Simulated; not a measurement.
## A computed series for NiP: pressure series

Start from NiP (space group Pbca, No. 61; a = 4.803 Å, b = 6.872 Å, c = 5.940 Å; non-magnetic).

Cell and atoms are relaxed at each pressure.

Calculations: PBEsol/PAW, no spin-orbit coupling.

Notes on the quantities. enthalpy: H = E + PV relative to the base's energy.

```json
[
 {"change": "base", "enthalpy": "–", "volume per atom": "12.25 Å³"},
 {"change": "pressure −2 GPa", "enthalpy": "-0.15 eV/atom", "volume per atom": "[?]"},
 {"change": "pressure −1 GPa", "enthalpy": "-0.08 eV/atom", "volume per atom": "12.32 Å³"},
 {"change": "pressure 0.3 GPa", "enthalpy": "+0.02 eV/atom", "volume per atom": "[?]"},
 {"change": "pressure 0.7 GPa", "enthalpy": "+0.05 eV/atom", "volume per atom": "12.20 Å³"},
 {"change": "pressure 1.5 GPa", "enthalpy": "+0.11 eV/atom", "volume per atom": "12.15 Å³"},
 {"change": "pressure 3 GPa", "enthalpy": "+0.23 eV/atom", "volume per atom": "12.05 Å³"},
 {"change": "pressure 5 GPa", "enthalpy": "+0.38 eV/atom", "volume per atom": "11.92 Å³"},
 {"change": "pressure 7.5 GPa", "enthalpy": "+0.56 eV/atom", "volume per atom": "11.78 Å³"},
 {"change": "pressure 10 GPa", "enthalpy": "+0.74 eV/atom", "volume per atom": "11.64 Å³"}
]
```

**Question.** Complete the table.

**Answer.** 
- pressure −2 GPa, volume per atom: 12.40 Å³
- pressure 0.3 GPa, volume per atom: 12.23 Å³

Load acts through the strain it causes; cell and atoms are relaxed under it. Whether these cells are dynamically stable was not tested. No other phases were tried under pressure. Starting moments died away, wholly or in part, for the base; another magnetic solution may exist. All final runs are without spin polarisation.
